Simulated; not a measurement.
The reference is EuO in the rock salt structure (space group Fm-3m, No. 225; ferromagnetic).

```
EuO
1.0
    0.00000     2.53082     2.53082
    2.53082     0.00000     2.53082
    2.53082     2.53082     0.00000
O Eu
1 1
Direct
  0.00000   0.00000   0.00000
  0.50000   0.50000   0.50000
```

Cartesian axes are those of the cell as printed.

All numbers come from plane-wave PAW DFT at the PBE level (unnamed code 420 eV), no spin-orbit coupling.

Base values:

| Property | Value |
|---|---|
| Largest site moment | 6.58 μB |

Modification: a free-standing slab of 7 layers (14 atoms, 2 a layer) is cut normal to the z axis, with 15 Å of vacuum and the in-plane cell held at bulk.

Task: What happens to the largest site moment and excess energy per area of both faces?

Result: The largest site moment hardly moves (6.58 μB against 6.59 μB); the excess energy per area of both faces (slab less bulk energy over the cell's area: twice a surface energy) comes out as 1.1 J/m² (uncertain by up to 0.2 J/m²).

The magnetic state is the one reached from the starting moments; the real material's order can differ, and small cells can't hold many antiferromagnetic ones. The state of the 4f shell was not checked for lower solutions. Slab and bulk use different k-meshes, which limits the precision of the excess energy. No phonon test of stability was made. No Hubbard U is applied, and correlation can decide whether such a compound is a metal.
